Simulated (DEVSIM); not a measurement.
Device: illuminated In0.49Ga0.51P p-on-n cell, one wavelength, at 300 K.

```csv
layer (left to right),material,thickness (μm),Nd (cm⁻³),Na (cm⁻³),τn (s),τp (s),absorption coefficient (cm⁻¹)
1,In0.49Ga0.51P,0.0900,-,1.4e18,3.1e-11,3.4e-11,13000
2,In0.49Ga0.51P,4.30,7.5e15,-,1.1e-9,1.1e-9,13000
```

Left contact: ohmic, minority electron recombination velocity 5e5 cm/s. Right contact: ohmic, minority hole recombination velocity 30 cm/s. Voltage is applied to the left contact. Recombination: SRH at mid-gap, radiative, Auger. Light enters at the left, 6.1e17 photons cm⁻² s⁻¹, one pass, no reflection. Mobility is constant in doping.

Constants are typed, rounded textbook-type inputs, not results; the design itself was drawn at random and stands for no fabricated device. Values at 300 K.

```
parameter      In0.49Ga0.51P
-------------  -------------
gap (eV)                1.89
affinity (eV)              4
permittivity            11.8
Nc (cm⁻³)               9e17
Nv (cm⁻³)             1.3e19
μn (cm²/Vs)             1500
μp (cm²/Vs)               80
B (cm³/s)              1e-10
Cn (cm⁶/s)             3e-30
Cp (cm⁶/s)             3e-30
```

Simulated with DEVSIM: 1D drift-diffusion, Boltzmann statistics, complete ionisation; no tunnelling, impact ionisation, image-force lowering or self-heating.

The thickness of layer 2 was swept, all else fixed.

| thickness of layer 2 (μm) | share of generated pairs collected at short circuit | fill factor | short-circuit current (mA/cm²) | dark forward voltage at 100 A/cm² (V) |
|---|---|---|---|---|
| 0.86 | 0.952 | 0.76 | 66.0 | 1.616 |
| 1.5 | 0.817 | 0.72 | 69.8 | 1.612 |
| 2.6 | 0.731 | 0.72 | 69.3 | 1.618 |
| 4.3 | 0.711 | 0.72 | 69.3 | 1.628 |
| 7.3 | 0.709 | 0.72 | 69.3 | 1.644 |
| 13 | 0.709 | 0.72 | 69.3 | 1.677 |
| 22 | 0.709 | 0.72 | 69.3 | 1.726 |

From the first row to the last the share of generated pairs collected at short circuit goes from 0.952 to 0.709. From the first row to the last the fill factor goes from 0.76 to 0.72.
